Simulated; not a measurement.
A structure of Ir 7H (hcccchc) (a stacking that need not occur in nature) off equilibrium:

```yaml
crystal:
  lattice:
    - [2.73769, 0.00000, 0.00000]
    - [-1.36884, 2.37091, 0.00000]
    - [0.00000, 0.00000, 15.64719]
  atoms:
    - { symbol: Ir, position: [0.00000, 0.00000, 0.00000] }
    - { symbol: Ir, position: [0.66667, 0.33333, 0.14286] }
    - { symbol: Ir, position: [0.33333, 0.66666, 0.28571] }
    - { symbol: Ir, position: [0.00000, 0.00000, 0.42857] }
    - { symbol: Ir, position: [0.66667, 0.33333, 0.57143] }
    - { symbol: Ir, position: [0.33333, 0.66666, 0.71429] }
    - { symbol: Ir, position: [0.66667, 0.33333, 0.85714] }
```

These are PBE (plane waves to 420 eV, PAW) values and carry that method's errors. Spin–orbit coupling is left out. Its k-point mesh 27×27×7, Fermi–Dirac width 0.1 eV.

Question: What forces act on the atoms (eV/Å, in the order given), and what is the pressure?

Answer: 
```json
[
 {"atom": "Ir1", "Fx": "0.000", "Fy": "0.000", "Fz": "-0.094"},
 {"atom": "Ir2", "Fx": "0.000", "Fy": "0.000", "Fz": "0.162"},
 {"atom": "Ir3", "Fx": "0.000", "Fy": "0.000", "Fz": "-0.086"},
 {"atom": "Ir4", "Fx": "0.000", "Fy": "0.000", "Fz": "0.086"},
 {"atom": "Ir5", "Fx": "0.000", "Fy": "0.000", "Fz": "-0.162"},
 {"atom": "Ir6", "Fx": "0.000", "Fy": "0.000", "Fz": "0.094"},
 {"atom": "Ir7", "Fx": "0.000", "Fy": "0.000", "Fz": "0.000"}
]
```

Pressure: 0.39 GPa.
